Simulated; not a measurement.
Base system: Ag in the fcc (Cu type) structure (space group Fm-3m, No. 225; a = 4.1483 Å; relaxed with 0.1 eV smearing). Axes: x, y, z lie along the cube axes.

Calculations: DFT with PBE, PAW potentials and a 420 eV plane-wave cutoff, no spin-orbit coupling.

Before the change:

The pressure comes out as 0.0 GPa. The shortest interatomic distance is 5.543 bohr.

Modification: the cell is stretched by 2.00 % along z with no lateral relaxation, atoms relaxed at fixed cell.

Q: What happens to the energy relative to the base?

A: The energy goes up by 2.3 meV/atom.

Q: What happens to the pressure?

A: The pressure (mean of the normal stresses, compression positive) goes from zero to -1.7 GPa.

Q: Estimate the effect on the shortest interatomic distance.

A: The shortest interatomic distance remains 5.543 bohr.

The cells carry an imposed strain or load. No phonon test of stability was made.
